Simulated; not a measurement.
**NaF, response to strain**

Start from NaF in the rock salt structure (space group Fm-3m, No. 225; a = 4.701 Å). Axes: x, y, z lie along the cube axes.

Strains are applied to the cell and any free atomic positions relax.

Calculations: Kohn–Sham DFT with the PBE functional, run with PAW and 420 eV plane waves, no SOC.

Candidates:
(a) uniaxial strain ε_zz = −2.50 %
(b) uniaxial strain ε_zz = +1.00 %
(c) uniaxial strain ε_zz = −1.50 %
(d) uniaxial strain ε_zz = −2.00 %
(e) uniaxial strain ε_zz = −0.50 %

For the base:

The band gap is 6.09 eV.

Order them by band gap, lowest first.

(b) uniaxial strain ε_zz = +1.00 % (6.04 eV), (e) uniaxial strain ε_zz = −0.50 % (6.11 eV), (c) uniaxial strain ε_zz = −1.50 % (6.16 eV), (d) uniaxial strain ε_zz = −2.00 % (6.19 eV), (a) uniaxial strain ε_zz = −2.50 % (6.22 eV)

No phonon test of stability was made.
